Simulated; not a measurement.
An input for TaSe2 alone, frozen as in the stack (TaSe2 trigonal-prismatic (1H)):

Input:
```yaml
crystal:
  lattice:
    - [3.437426026, 0.0, 0.0]
    - [-1.718713013, 2.976898262, 0.0]
    - [0.0, 0.0, 27.56]
  atoms:
    - { symbol: Se, position: [0.666666667, 0.333333333, 0.329229469] }
    - { symbol: Ta, position: [0.333333333, 0.666666667, 0.390293879] }
    - { symbol: Se, position: [0.666666667, 0.333333333, 0.451014751] }
  symmetry: { detect: true }
basis:
  ecutwfc: 500
  ecutrho_ratio: 4
  xc_grid: 4
kpoints:
  mp_grid: { grid: [15, 15, 1] }
hamiltonian:
  xc: r2scan
  dispersion: none
  pseudopotentials: { kind: paw }
scf:
  n_extra_bands: 15
  occupations: { method: fermi_dirac, width: 0.05 }
  convergence: { dr2_threshold: 0.000000001 }
output:
  eigenvalues: true
efield:
  axis: 3
  dipole_correction: true
```

The numbers are results of r2SCAN (plane waves to 500 eV, PAW), not measurements. Spin–orbit coupling is left out; the runs are not spin-polarised. Its k-point mesh 15×15×1, Fermi–Dirac width 0.05 eV. A dipole correction is on.

Problem. Write the closing report of this run, without the band table and long remarks, to eight decimals at most.

Solution. 
```
SCF converged after 12 iterations
an eigenvalue changed by more than its tolerance at an iteration that met the thresholds in force, so the SCF went on 2 times, its first undamped step at …
Free energy (F): -20903.300876 eV
Harris-Foulkes:  -20903.300876 eV  (|F-HF|=5.17e-10)
Internal energy: -20903.280310 eV  (E = F + TS)
E sigma→0 (E₀):  -20903.290593 eV
Entropy (-TS):   -0.020566 eV (-6.855 meV/atom)
Fermi energy:    -1.636475 eV
Dipole field:    D = 0.000601 V/Å  (p = 0.000937 e·Å, saw-weighted, corrected)
Work function:   Φ+ = 5.4912 eV   Φ− = 5.5077 eV
Levels:          The Fermi level and band energies are counted from a zero that moves with the ramp; work functions are not
--- Per-component energies (eV) ---
  E_band       = -1481.192364
  E_kinetic    = 605.227328
  E_local      = -59528.595104  (includes V_loc(G=0)·N_el)
  E_nonlocal   = -1176.601780
  E_hartree    = 29368.902286
  E_xc         = -401.713041
  E_vxc        = -434.434141  (∫ρ·V_xc dr)
  E_paw        = -12272.673741  (= ΣΔE_a)
  E_vpaw       = 293.743654  (= ΣTr[D̂ρ^β])
  E_aug_tail   = -0.000330  (compensation charges beyond the density's cutoff)
  E_vtau       = 21.662654  (kinetic-family band-sum trace: ∫τ·v_τ [+ j·A + Jᵃ·Aᵃ] dr)
  E_efield     = 0.000000  (sawtooth field / dipole correction)
  E_vefield    = -0.000036  (∫n·V_field dr)
  E_ewald      = 22506.459895
  E_core_change = -4.285821  (= ΣΔE_core)
  E_smearing   = -0.020566  (= −TS)
  E_closure    = 0.000000  (closes the sum)
  Σ components = -20903.300876   (vs F -20903.300876, Δ=0.00e0)
```

Cost: around 70 core-seconds (rough).
